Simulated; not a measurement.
## GaN (F-43m): band-edge transport data

Here is the system:

```
GaN
1.0
    0.00000     2.24906     2.24906
    2.24906     0.00000     2.24906
    2.24906     2.24906     0.00000
Ga N
1 1
Cartesian
  0.00000   0.00000   0.00000
  1.12453   1.12453   1.12453
```

Level of theory: HSE06, rigid bands (plane waves, PAW, scalar-relativistic). How the cell was made: cell and atoms relaxed with PBEsol.

band gap: 3.00 eV
electron conductivity mass (300 K, dilute): 0.20 mₑ
hole conductivity mass (300 K, dilute): 0.89 mₑ
effective density of states N_c (300 K): 2.2e18 cm⁻³
effective density of states N_v (300 K): 1.2e20 cm⁻³
density-of-states mass, electrons: 0.195 mₑ
density-of-states mass, holes: 2.8 mₑ
Seebeck coefficient, n-type 1e19 cm⁻³, 300 K: -114 μV/K
best n-type power factor at 300 K for τ = 10 fs (best axis; densities from 1e16 to 1e21 cm⁻³ tried, whether or not they can be reached): 1.77 μW/(cm·K²) at 1e19 cm⁻³
Seebeck coefficient, p-type 1e19 cm⁻³, 300 K: 427 μV/K
best p-type power factor at 300 K for τ = 10 fs (best axis; densities from 1e16 to 1e21 cm⁻³ tried, whether or not they can be reached): 21 μW/(cm·K²) at 3e20 cm⁻³

Rigid bands; masses and Seebeck coefficients take one relaxation time τ for all states and one kind of carrier; polarons and phonon drag are left out. Spin-orbit coupling is left out; where it splits the top of the valence band, N_v and the p-type Seebeck coefficient come out somewhat high without it. Geometry: cell and atoms relaxed with PBEsol.

GaN (F-43m) is not the form stable at room temperature and pressure; it is a metastable, high-pressure, high- or low-temperature or hypothetical form.
